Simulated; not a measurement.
The parent structure is a 16-atom supercell of LiBr in the rock salt structure (space group Fm-3m, No. 225; a = 5.5111 Å) at its relaxed geometry.

All numbers come from PBE (PAW; 420 eV plane waves; without spin-orbit coupling).

Base values:

| Property | Value |
|---|---|
| Pressure | 0.0 GPa |
| Mean distance from the defect site to its nearest host atoms | 2.76 Å |

Now apply this change: one Br atom is removed, atoms relaxed at fixed cell, starting from a slightly rattled geometry.

Problem. How does this affect the pressure?

Solution. The pressure goes from zero to -0.5 GPa.

Problem. What does the calculation give for the mean distance from the defect site to its nearest host atoms after the change?

Solution. The mean distance from the defect site to its nearest host atoms hardly changes: it is 2.75 Å, against 2.76 Å before.

The cell is small, so the values are those of an ordered compound at a high defect concentration; dilute-limit values will differ. The mesh was chosen for an insulator and is coarse for the gapless case. The defect cell is spin-polarised and ends with 0.7 μB, a fractional moment that hangs on the mesh and smearing.
